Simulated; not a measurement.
# MgO₂H₂ (P-3m1, No. 164): smallest direct gap on the k points sampled by level of theory

No measured value is used here.

| level (code) | value (eV) | cell (Å³/atom) |
|---|---|---|
| LDA | 4.67 | 7.39 |
| PBE | 4.15 | 8.52 |
| PBEsol | 4.37 | 7.87 |
| r²SCAN | 5.19 | 8.01 |
| G0W0@HSE06 | 8.40 | 8.15 |
| G0W0@PBEsol | 7.36 | 8.15 |

Computed values are for a static lattice.  G0W0@HSE06: GW on a hybrid start was not checked against another program. Values are at the level's own relaxed cell; G0W0@HSE06 at the measured cell; G0W0@PBEsol at the measured cell. Cutoffs differ between the levels. The program's density-functional and Hartree–Fock values are scalar-relativistic unless marked +SOC, with PAW data made under PBE.

The program is an electronic-structure code.
